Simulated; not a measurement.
Functionals compared on the (10-11) surface of quartz-type GeO2 (a metastable polymorph) in its 1x1 cell (cut with top plane O, bottom plane O), outermost plane spacing 0.45 Å in the ideal cut (in the relaxation counted by distance, 4 Ge–O bonds formed and 2 broke), in the program (plane waves, PAW). The structure was relaxed with PBE; the other rows are single points on it, each with its references at the same level. Cutoff 420 eV (500 eV for r2SCAN). Ionisation potential less electron affinity is the bulk band gap; PBE's edges come from a band calculation, the others move with the bulk's levels on the slab's mesh. HSE06 used the coarser mesh 3x2x1.

Slab: 36 atoms, Ge12O24, 12.9 Å thick at the start; k 5x4x1, smearing 0.025 eV, dipole-corrected; all atoms relaxed; held to the start's symmetry, so lower structures may exist; no spin, no spin-orbit, no U. These notes are the PBE run's.

A dash marks a value that is undefined for that row or was read on another mesh.

```json
[
 {"functional": "PBE", "surface energy (J/m²)": "0.64", "ionisation potential (eV)": "9.00", "electron affinity (eV)": "5.78", "gap of the slab on its k-mesh (eV)": "3.08", "highest filled level below the top vacuum level (eV)": "8.19", "rough cost of the single point": "–"},
 {"functional": "LDA", "surface energy (J/m²)": "0.73", "ionisation potential (eV)": "9.32", "electron affinity (eV)": "6.26", "gap of the slab on its k-mesh (eV)": "2.93", "highest filled level below the top vacuum level (eV)": "8.51", "rough cost of the single point": "about 4 core-minutes (a rough figure)"},
 {"functional": "PBEsol", "surface energy (J/m²)": "0.64", "ionisation potential (eV)": "9.03", "electron affinity (eV)": "5.88", "gap of the slab on its k-mesh (eV)": "3.02", "highest filled level below the top vacuum level (eV)": "8.22", "rough cost of the single point": "very roughly 4 core-minutes"},
 {"functional": "RPBE", "surface energy (J/m²)": "0.58", "ionisation potential (eV)": "8.88", "electron affinity (eV)": "5.52", "gap of the slab on its k-mesh (eV)": "3.19", "highest filled level below the top vacuum level (eV)": "8.07", "rough cost of the single point": "about 5 core-minutes (a rough figure)"},
 {"functional": "r2SCAN", "surface energy (J/m²)": "0.78", "ionisation potential (eV)": "9.45", "electron affinity (eV)": "5.61", "gap of the slab on its k-mesh (eV)": "3.68", "highest filled level below the top vacuum level (eV)": "8.62", "rough cost of the single point": "very roughly 9 core-minutes"},
 {"functional": "HSE06", "surface energy (J/m²)": "0.72", "ionisation potential (eV)": "10.36", "electron affinity (eV)": "5.29", "gap of the slab on its k-mesh (eV)": "–", "highest filled level below the top vacuum level (eV)": "–", "rough cost of the single point": "very roughly 60 core-minutes"}
]
```

The program is a quantum-chemistry and plane-wave code.
